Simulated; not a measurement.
Be2C: response to strain

Start from Be$_{2}$C (space group Fm-3m, No. 225; a = 4.3284 Å). Axes: x, y, z lie along the cube axes.

Strains are applied to the cell and any free atomic positions relax; under biaxial strain the out-of-plane vector relaxes too.

Calculations: PBE, PAW, 420 eV (no spin-orbit coupling).

Notes on the quantities. pressure: mean of the normal stresses, compression positive; energy relative to the base: free energy F.

```tsv
case	pressure	gap character	band gap	energy relative to the base
base	0.01 GPa	–	1.17 eV	0 meV/atom
biaxial strain −2.79 %, plane normal [001], relaxed out of plane	12.18 GPa	indirect, Γ → X	0.96 eV	+20 meV/atom
biaxial strain +0.19 %, plane normal [001], relaxed out of plane	-0.73 GPa	indirect, Γ → M	1.14 eV	+0.1 meV/atom
biaxial strain +4.25 %, plane normal [111], relaxed out of plane	-12.12 GPa	indirect, Γ → F	1.05 eV	+36 meV/atom
uniaxial strain ε_yy = −2.43 %	___	indirect, Γ → M	___	___
tensor shear ε_xy = −0.57 %	0.04 GPa	indirect, Γ → X	1.15 eV	+0.6 meV/atom
```

### Question
Some entries are withheld; estimate them.

### Answer

- uniaxial strain ε_yy = −2.43 %, pressure: 5.23 GPa
- uniaxial strain ε_yy = −2.43 %, band gap: 0.82 eV
- uniaxial strain ε_yy = −2.43 %, energy relative to the base: +7.4 meV/atom

Stability against distortions was not tested. k-point labels follow each cell's own Brillouin zone.
